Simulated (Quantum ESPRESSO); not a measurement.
**Input and output of a self-consistent single point for a (100) slab of CaF2 (cut from a parent of space group no. 225; 12 atoms in the cell) (Quantum ESPRESSO)**

Method of the run: LDA (PZ), GBRV 1.5 ultrasoft (LDA) pseudopotentials (plane waves; Quantum ESPRESSO).

This input was run:

```fortran
&CONTROL
 calculation = 'scf'
 prefix = 'scf'
 outdir = './out'
 pseudo_dir = './'
 tprnfor = .true.
 tstress = .true.
/
&SYSTEM
 ibrav = 0
 nat = 12
 ntyp = 2
 ecutwfc = 40
 ecutrho = 200
 occupations = 'smearing'
 smearing = 'mp'
 degauss = 0.0099958
/
&ELECTRONS
 conv_thr = 1.0d-8
 mixing_beta = 0.4
/
ATOMIC_SPECIES
Ca    40.0780  ca_lda_v1.uspp.F.UPF
F     18.9984  f_lda_v1.4.uspp.F.UPF
CELL_PARAMETERS {angstrom}
   3.8688420000     0.0000000000     0.0000000000
  -3.8688420000     3.8688420000     0.0000000000
   0.0000000000     0.0000000000    19.6531000000
ATOMIC_POSITIONS {crystal}
Ca    0.0000000000    0.0000000000    0.4649140000
Ca    1.0000000000    0.5000000000    0.3245800000
Ca    0.0000000000    0.0000000000    0.7455870000
Ca    1.0000000000    0.5000000000    0.6052530000
F     0.5000000000    0.0000000000    0.2544130000
F     0.5000000000    0.5000000000    0.2544130000
F     0.5000000000    0.5000000000    0.3947470000
F     0.5000000000    0.0000000000    0.3947470000
F     0.5000000000    0.0000000000    0.5350860000
F     0.5000000000    0.5000000000    0.5350860000
F     0.5000000000    0.5000000000    0.6754200000
F     0.5000000000    0.0000000000    0.6754200000
K_POINTS {automatic}
5 5 1  0 0 0
```

Output, abridged:

```
     Message from routine setup:
     using ibrav=0 with symmetry is DISCOURAGED, use correct ibrav instead
     G-vector sticks info
     --------------------
     sticks:   dense  smooth     PW     G-vecs:    dense   smooth      PW
     Sum         853     673    193                94867    67797   10537

     bravais-lattice index     =            0
     lattice parameter (alat)  =       7.3111  a.u.
     unit-cell volume          =    1985.1332 (a.u.)^3
     number of atoms/cell      =           12
     number of atomic types    =            2
     number of electrons       =        96.00
     number of Kohn-Sham states=           58
     kinetic-energy cutoff     =      40.0000  Ry
     charge density cutoff     =     200.0000  Ry
     scf convergence threshold =      1.0E-08
     mixing beta               =       0.4000
     number of iterations used =            8  plain     mixing
     Exchange-correlation=  SLA  PZ   NOGX NOGC
                           (   1   1   0   0   0   0   0)

     crystal axes: (cart. coord. in units of alat)
               a(1) = (   1.000000   0.000000   0.000000 )
               a(2) = (  -1.000000   1.000000   0.000000 )
               a(3) = (   0.000000   0.000000   5.079840 )

     reciprocal axes: (cart. coord. in units 2 pi/alat)
               b(1) = (  1.000000  1.000000 -0.000000 )
               b(2) = (  0.000000  1.000000  0.000000 )
               b(3) = (  0.000000 -0.000000  0.196857 )

     ./ca_lda_v1.uspp.F.UPF
     Pseudo is Ultrasoft + core correction, Zval = 10.0
     Using radial grid of  845 points,  6 beta functions with:
     Q(r) pseudized with  8 coefficients,  rinner =    1.500   1.500   1.500
                                                       1.500   1.500

     ./f_lda_v1.4.uspp.F.UPF
     Pseudo is Ultrasoft, Zval =  7.0
     Using radial grid of  799 points,  4 beta functions with:
   [... lines left out ...]
         9        F      tau(   9) = (   0.5000000   0.0000000   2.7181515  )
        10        F      tau(  10) = (   0.0000000   0.5000000   2.7181515  )
        11        F      tau(  11) = (   0.0000000   0.5000000   3.4310258  )
        12        F      tau(  12) = (   0.5000000   0.0000000   3.4310258  )

     number of k points=     6  Methfessel-Paxton smearing, width (Ry)=  0.0100
                       cart. coord. in units 2pi/alat
        k(    1) = (   0.0000000   0.0000000   0.0000000), wk =   0.0800000
        k(    2) = (   0.0000000   0.2000000   0.0000000), wk =   0.3200000
        k(    3) = (   0.0000000   0.4000000   0.0000000), wk =   0.3200000
        k(    4) = (   0.2000000   0.2000000   0.0000000), wk =   0.3200000
        k(    5) = (   0.2000000   0.4000000   0.0000000), wk =   0.6400000
        k(    6) = (   0.4000000   0.4000000   0.0000000), wk =   0.3200000

     Dense  grid:    94867 G-vectors     FFT dimensions: (  36,  48, 180)

     Smooth grid:    67797 G-vectors     FFT dimensions: (  30,  45, 150)

     Initial potential from superposition of free atoms

     starting charge      95.9811, renormalised to      96.0000

     negative rho (up, down):  1.044E-04 0.000E+00
     Self-consistent Calculation

     iteration #  1     ecut=    40.00 Ry     beta= 0.40
     Davidson diagonalization with overlap
     ethr =  1.00E-02,  avg # of iterations =  2.0

     negative rho (up, down):  1.207E-05 0.000E+00

     total energy              =    -688.63306571 Ry
     estimated scf accuracy    <       3.28983352 Ry

     iteration #  2     ecut=    40.00 Ry     beta= 0.40
     Davidson diagonalization with overlap
     ethr =  3.43E-03,  avg # of iterations =  9.0

     negative rho (up, down):  7.191E-05 0.000E+00

     total energy              =    -676.87146112 Ry
     estimated scf accuracy    <     432.81175241 Ry

     iteration #  3     ecut=    40.00 Ry     beta= 0.40
     Davidson diagonalization with overlap
     ethr =  3.43E-03,  avg # of iterations =  9.8

     negative rho (up, down):  2.623E-05 0.000E+00

     total energy              =    -689.94762220 Ry
     estimated scf accuracy    <       0.69148820 Ry

   [... 25 blocks of this kind left out ...]

     iteration # 29     ecut=    40.00 Ry     beta= 0.40
     Davidson diagonalization with overlap
     ethr =  7.09E-08,  avg # of iterations =  1.2

     negative rho (up, down):  7.470E-05 0.000E+00

     total energy              =    -689.78210360 Ry
     estimated scf accuracy    <       0.00000307 Ry

     iteration # 30     ecut=    40.00 Ry     beta= 0.40
     Davidson diagonalization with overlap
     ethr =  3.19E-09,  avg # of iterations =  2.3

     negative rho (up, down):  7.320E-05 0.000E+00
     End of self-consistent calculation

          k = 0.0000 0.0000 0.0000 (  8547 PWs)   bands (ev):

   -41.9241 -39.5425 -37.5866 -35.6470 -24.8499 -23.9344 -23.1220 -23.1220
   -22.8660 -22.7456 -21.9317 -20.8423 -20.8055 -20.8055 -20.3487 -19.9663
   -18.8465 -18.8465 -18.8445 -18.3915 -18.0993 -16.9074 -16.9074 -16.4231
    -6.9642  -6.9642  -6.9296  -6.3652  -5.3951  -5.3951  -4.9101  -4.9101
    -4.6929  -4.1923  -3.3923  -3.3923  -2.9409  -2.9408  -2.6706  -2.1938
    -1.4157  -1.4156  -0.8565  -0.8565  -0.6706  -0.3322   0.1779   0.5351
     0.5351   2.1032   2.5930   3.3738   3.5764   3.7899   3.7899   4.4917
     5.4474   5.4591

          k = 0.0000 0.2000 0.0000 (  8509 PWs)   bands (ev):

   -41.9214 -39.5385 -37.5825 -35.6430 -24.8116 -24.1197 -23.1191 -23.0442
   -22.8252 -22.7463 -22.0828 -20.8090 -20.8017 -20.6388 -20.4221 -20.1160
   -18.8427 -18.8134 -18.6773 -18.4679 -18.2087 -16.9038 -16.7381 -16.4894
    -6.8878  -6.8396  -6.7555  -6.3508  -5.5822  -5.5682  -4.8583  -4.8016
    -4.5547  -4.1915  -3.5711  -3.5623  -2.8907  -2.8342  -2.5470  -2.1994
    -1.5997  -1.5919  -0.8142  -0.7535  -0.3030  -0.2521   0.1431   0.3385
     0.3829   2.2540   2.4894   3.1745   3.5208   3.8475   4.2466   4.6537
     5.3657   5.7451

   [... 4 blocks of this kind left out ...]

     the Fermi energy is     0.5355 ev

!    total energy              =    -689.78210371 Ry
     estimated scf accuracy    <          5.5E-09 Ry
     smearing contrib. (-TS)   =      -0.00046067 Ry
     internal energy E=F+TS    =    -689.78164304 Ry

     The total energy is F=E-TS. E is the sum of the following terms:
     one-electron contribution =   -2884.53686523 Ry
     hartree contribution      =    1470.31001350 Ry
     xc contribution           =    -120.20120775 Ry
     ewald contribution        =     844.64641643 Ry

     convergence has been achieved in  30 iterations

     negative rho (up, down):  7.320E-05 0.000E+00

     Forces acting on atoms (cartesian axes, Ry/au):

     atom    1 type  1   force =     0.00000000   -0.00000000   -0.06575626
     atom    2 type  1   force =     0.00000000    0.00000000   -0.06960950
     atom    3 type  1   force =     0.00000000    0.00000000   -0.06556166
     atom    4 type  1   force =     0.00000000    0.00000000   -0.06448808
     atom    5 type  2   force =     0.00000000    0.00000000    0.03306897
     atom    6 type  2   force =     0.00000000    0.00000000    0.03306897
     atom    7 type  2   force =     0.00000000    0.00000000    0.03264992
     atom    8 type  2   force =     0.00000000    0.00000000    0.03264992
     atom    9 type  2   force =     0.00000000    0.00000000    0.03279442
     atom   10 type  2   force =     0.00000000    0.00000000    0.03279442
     atom   11 type  2   force =     0.00000000    0.00000000    0.03419445
     atom   12 type  2   force =     0.00000000    0.00000000    0.03419445

     Total force =     0.162589     Total SCF correction =     0.000159

     negative rho (up, down):  7.320E-05 0.000E+00
          total   stress  (Ry/bohr**3)                   (kbar)     P=      -47.24
  -0.00029648   0.00000000   0.00000000          -43.61        0.00        0.00
   0.00000000  -0.00029648   0.00000000            0.00      -43.61        0.00
   0.00000000   0.00000000  -0.00037052            0.00        0.00      -54.50

   JOB DONE.
```

The run converged in 30 iterations.

The starting cell comes from a database of computed structures (which also holds hypothetical and non-ambient phases and stackings), without a prior relaxation at this level. The slab is cut from that crystal, and its faces are unrelaxed. Its lattice was rescaled in the plane by a random factor within 2.5 % of one. Spin polarisation is off, though cut faces can carry moments; the slab shows no gap. One face of this cut ends in Ca and the other in F, so the slab is polar, and no dipole correction was used. The missing gap and the large forces, which also act on the inner layers, belong to this polar cut and not to bulk CaF2, a wide-gap insulator. Forces in this geometry exceed 1 eV/Å.

Cost on one core of a shared machine: roughly 3 min.
